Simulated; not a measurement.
For YSi (model structure, started from the WC type, P-6m2, No. 187, 2 atoms in the cell), PBEsol (PAW) gives:

- lattice parameter a: 3.570 Å
- lattice parameter c: 4.175 Å
- formation enthalpy: -0.323 eV/atom

Task: What does r²SCAN (plane waves, PAW) give for the same quantities?

Result: 
- lattice constant a: 3.749 Å (rises by 5.0 %)
- lattice parameter c: 4.059 Å (decreases by 2.8 %)
- formation enthalpy: -0.305 eV/atom (moves by +0.018 eV/atom)

Changes are worked out from the printed values.

Unless a cell is named, each level is at its own relaxed cell (PBEsol 23.04, r²SCAN 24.71 Å³/atom).

The crystal itself was run without spin with PBEsol, r²SCAN; a magnetic state was not tried in these runs.

The program's density-functional and Hartree–Fock values are scalar-relativistic unless marked +SOC, with PAW data made under PBE.

A model structure was made by putting elements into a prototype or built by hand; it is no filed structure, need not be a known phase, and can be a saddle point held by its symmetry.
